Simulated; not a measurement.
Start from BAs in the zinc blende structure (space group F-43m, No. 216).

```
BAs
1.0
    0.00000     2.40463     2.40463
    2.40463     0.00000     2.40463
    2.40463     2.40463     0.00000
B As
1 1
Cartesian
  0.00000   0.00000   0.00000
  1.20232   1.20232   1.20232
```

Cartesian axes are those of the cell as printed.

Computed with plane-wave PAW DFT at the PBE level (unnamed code 420 eV), no spin-orbit coupling.

The change: the cell is compressed by 0.50 % along z with no lateral relaxation, atoms relaxed at fixed cell.

Problem. Predict the stress tensor and what it implies for the stiffness.

Solution. Stress of the strained cell less that of the base (GPa, compression positive):
```
   0.33    0.00    0.00
   0.00    0.33    0.00
   0.00    0.00    1.34
```

Then −Δσ_ii/ε with ε = -0.0050 gives relaxed-ion elastic constants: C33 ≈ 269 GPa, C13 ≈ 65 GPa and C23 ≈ 65 GPa.

No phonon test of stability was made.
